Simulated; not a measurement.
**Alloy series in YN**

The reference is YN in the rock salt structure (space group Fm-3m, No. 225; a = 4.906 Å).

The other end (x = 1) is ZrN in the rock salt structure (space group Fm-3m, No. 225): 12.13 Å³/atom, gap zero.

Zr replaces a fraction x of Y; each row is one arrangement (x, atoms in the cell, starting space group or random), fully relaxed.

All numbers come from PBE (plane waves to 420 eV, PAW, without spin-orbit coupling).

Candidates:
(a) x(Zr) = 0.25, 8 atoms, I4/mmm
(b) x(Zr) = 0.25, 8 atoms, Pm-3m
(c) x(Zr) = 0.25, 8 atoms, Cmmm

Before the change:

The shortest interatomic distance is 2.453 Å.

Q: Order them by shortest interatomic distance, lowest first.

A: (a) x(Zr) = 0.25, 8 atoms, I4/mmm (2.292 Å), (c) x(Zr) = 0.25, 8 atoms, Cmmm (2.321 Å), (b) x(Zr) = 0.25, 8 atoms, Pm-3m (2.407 Å)

These are small ordered cells, not random alloys; other orderings at the same x differ. Whether these cells are dynamically stable was not tested. All final runs are without spin polarisation. An odd electron count without spin: Y3ZrN4 and ZrN. The zero or small gap of YN can change with the level of theory.

The program is an electronic-structure code.
